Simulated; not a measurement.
We look at the formation energy of MgC16 (C2/m) from the elements. Reaction: Mg (hcp) + 16 C (graphite) → MgC16 (C2/m). Negative: the products are lower in energy. The value is per atom of the solid.

MgC16 (C2/m), 17 atoms in the cell; this is a structure built by hand that this text hasn't matched to a measured one, k-point mesh 8×8×5 on the run's own vectors.
```
MgC16
1.0
   -4.28152     2.48432    -0.42798
   -4.28152    -2.48432    -0.42798
   -0.72984     0.00000     6.87999
C Mg
16 1
Direct
  0.95779   0.95779   0.98609
  0.12357   0.12357   0.98705
  0.95598   0.95598   0.53113
  0.12177   0.12177   0.53022
  0.95778   0.45514   0.98612
  0.12534   0.62268   0.98609
  0.95599   0.45333   0.53118
  0.12354   0.62089   0.53115
  0.45514   0.95778   0.98612
  0.62268   0.12534   0.98609
  0.45333   0.95599   0.53118
  0.62089   0.12354   0.53115
  0.45690   0.45690   0.98705
  0.62269   0.62269   0.98614
  0.45510   0.45510   0.53022
  0.62088   0.62088   0.53118
  0.78934   0.78934   0.25864
```

Mg (hcp, P6₃/mmc), 2 atoms in the cell, k-point mesh 24×24×12 on the run's own vectors. Conventional cell: a = b = 3.1370 Å, c = 5.1011 Å, α = β = 90.00°, γ = 120.00°.

C (graphite, P6₃/mmc), 4 atoms in the cell, k-point mesh 18×18×6 on the run's own vectors. Conventional cell: a = b = 2.465 Å, c = 6.742 Å, α = β = 90.00°, γ = 120.00°.

Plane-wave PAW calculations with the program, its default PAW set, cutoff 420 eV, 500 eV for r2SCAN. The structures are at rest with PBE+D3(BJ); other levels are single points on them. Neutral cells; Fermi-Dirac smearing of at most 0.10 eV in the solids, energies taken to zero width. The lattices are those relaxed with PBE+D3(BJ), so at other levels the solids can be strained, which adds to the spread. Larger cells are relaxed on a coarser mesh till forces fall under 0.03 eV/Å, which some starts already meet. A dispersion term (D3(BJ), or D4 for r2SCAN) was computed beside these levels and is taken off wherever the name lacks it. No zero-point or thermal terms. No structure search was made; lower ones may exist.

Levels: PBE, PBE+D3(BJ), LDA, PBEsol, r2SCAN, r2SCAN+D4.

Problem. Is the change downhill or uphill at each level?

Solution. uphill: PBE (0.10), PBE+D3(BJ) (0.12), LDA (0.07), PBEsol (0.08), r2SCAN (0.10), r2SCAN+D4 (0.10) (values in eV/atom; within 0.02 eV/atom of zero counts as too close to call). The levels shown span 0.05 eV/atom, from LDA (0.07) to PBE+D3(BJ) (0.12).
